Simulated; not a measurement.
## CsSnI3, response to strain

The parent structure is CsSnI3 in the cubic perovskite structure (space group Pm-3m, No. 221; a = 6.271 Å).

Strains are applied to the cell and any free atomic positions relax.

Level of theory: PBE/PAW, scalar-relativistic without spin-orbit coupling.

| isotropic strain (%) | pressure (GPa) |
|---|---|
| -3 | 1.9 |
| -2.4 | 1.5 |
| -1.8 | 1.1 |
| -1.2 | 0.7 |
| -0.6 | ? |
| 0 | 0.1 |

Fit P = P₀ − Bδ + Cδ² with δ = (1 + ε)³ − 1 to the rows shown and predict the withheld row.

Least squares on the printed values gives P₀ = 0.1 GPa, B = 15.5 GPa, C = 60.7 GPa (largest residual 0.0 GPa); this predicts 0.4 GPa, and the run gives 0.4 GPa, in agreement.

No phonon test of stability was made. All final runs are without spin polarisation. Many cubic perovskites are stable only at high temperature; tilts and polar distortions were not tested.
